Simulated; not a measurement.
## (KTaO3)6/(NaNbO3)1 cubic perovskite (001) superlattice on SrTiO3 (NaNbO3 held in this type, which need not be the stable form; untilted, as the cell's symmetry holds it, where a distortion can lie lower; ending in P4mm with a mean c/a of 1.03, so no longer cubic)

A (001) superlattice of 6 unit cells of KTaO3 and 1 of NaNbO3 (both in the cubic perovskite type), in-plane lattice that of SrTiO3; the cell holds K6O21Ta6Na1Nb1 (NaNbO3 held in this type, which need not be the stable form; untilted, as the cell's symmetry holds it, where a distortion can lie lower; ending in P4mm with a mean c/a of 1.03, so no longer cubic).

Level of theory: PBE (plane waves to 420 eV, PAW). No spin–orbit coupling; the runs are not spin-polarised; PBE gaps are too small against experiment. Its k-point mesh 6×6×1, Fermi–Dirac width 0.01 eV.

The period is 28.34 Å and the in-plane lattice vector is 3.936 Å. The strain of bulk KTaO3 held on this lattice, in plane and along the normal is -2.19 %, then +0.83 % and the strain of bulk NaNbO3 held on this lattice, in plane and along the normal is -1.00 %, then +0.36 %. The relaxation began with the metal and oxygen atoms of each layer in one plane and ended close to that. A ferroelectric state with larger shifts along the normal, which the symmetry allows and in-plane compression favours, was not searched for and can lie lower. For this nearly unpolar structure, the PBE gap of the superlattice over the mesh and listed points off it is 1.72 eV.

```
CELL_PARAMETERS angstrom
      3.93647     0.00000     0.00000
      0.00000     3.93647     0.00000
      0.00000     0.00000    28.34229
ATOMIC_POSITIONS crystal
  K  0.00000 0.00000 0.99896
  O  0.50000 0.50000 0.99957
  Ta 0.50000 0.50000 0.07119
  O  0.50000 0.00000 0.07110
  O  0.00000 0.50000 0.07110
  K  0.00000 0.00000 0.14276
  O  0.50000 0.50000 0.14281
  Ta 0.50000 0.50000 0.21441
  O  0.50000 0.00000 0.21441
  O  0.00000 0.50000 0.21441
  K  0.00000 0.00000 0.28601
  O  0.50000 0.50000 0.28602
  Ta 0.50000 0.50000 0.35762
  O  0.50000 0.00000 0.35762
  O  0.00000 0.50000 0.35762
  K  0.00000 0.00000 0.42922
  O  0.50000 0.50000 0.42922
  Ta 0.50000 0.50000 0.50082
  O  0.50000 0.00000 0.50083
  O  0.00000 0.50000 0.50083
  K  0.00000 0.00000 0.57245
  O  0.50000 0.50000 0.57243
  Ta 0.50000 0.50000 0.64403
  O  0.50000 0.00000 0.64408
  O  0.00000 0.50000 0.64408
  K  0.00000 0.00000 0.71595
  O  0.50000 0.50000 0.71564
  Ta 0.50000 0.50000 0.78732
  O  0.50000 0.00000 0.78823
  O  0.00000 0.50000 0.78823
  Na 0.00000 0.00000 0.85807
  O  0.50000 0.50000 0.85762
  Nb 0.50000 0.50000 0.92784
  O  0.50000 0.00000 0.92692
  O  0.00000 0.50000 0.92692
```
